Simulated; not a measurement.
Starting structure for a constructed model of the (111) surface of fcc Pd, (√3x√3)R30° layer of C, one a cell, on the site that continues the host's stacking (bottom of the slab: a bare face, its two planes held).

```xyz
19
Lattice="4.1829 2.4150 0.0000 -4.1829 2.4150 0.0000 0.0000 0.0000 29.0000" Properties=species:S:1:pos:R:3 pbc="T T T"
Pd    -2.7886     1.6100     8.0077
Pd     0.0000     1.6100     8.0077
Pd     2.7886     1.6100     8.0077
Pd    -1.3943     0.8050    10.2845
Pd     1.3943     0.8050    10.2845
Pd     0.0000     3.2200    10.2845
Pd     0.0000     0.0000    12.5614
Pd    -1.3943     2.4150    12.5614
Pd     1.3943     2.4150    12.5614
Pd    -2.7886     1.6100    14.8383
Pd     0.0000     1.6100    14.8383
Pd     2.7886     1.6100    14.8383
Pd    -1.3943     0.8050    17.1152
Pd     1.3943     0.8050    17.1152
Pd     0.0000     3.2200    17.1152
Pd     0.0000     0.0000    19.3921
Pd    -1.3943     2.4150    19.3921
Pd     1.3943     2.4150    19.3921
C     -2.7886     1.6100    20.9923
```

Computed with PBE (plane waves to 420 eV, PAW).

Model: 19-atom slab, 13.0 Å thick at the start, 9x9x1 mesh, Fermi-Dirac 0.1 eV, dipole correction, 6 atoms held, the rest relaxed; start symmetry kept, larger cells not searched; no spin, no spin-orbit, no U. Held atoms (counted from 1): 1, 2, 3, 4, 5, 6.

**Question.** Which atoms move most when this structure relaxes, how far, and what energy is gained?

**Answer.** the energy falls by 1.88 eV. It is one candidate, not shown to be the stable structure of the face. Moves over a fifth of the largest (Å, atoms counted from 1):

```
atom    Δx    Δy     Δz
----  ----  ----  -----
C19   0.00  0.00  -0.62
```

Path of the relaxation:

| step | E − E_final (eV) | largest force component (eV/Å) |
|---|---|---|
| 1 | 1.878 | 4.482 |
| 2 | 0.656 | 3.386 |
| 3 | 0.127 | 0.675 |
| 4 | 0.017 | 0.309 |
| 5 | 0.013 | 0.159 |
| 6 | 0.001 | 0.076 |
| 7 | 0.000 | 0.006 |
| 8 | 0.000 | 0.006 |
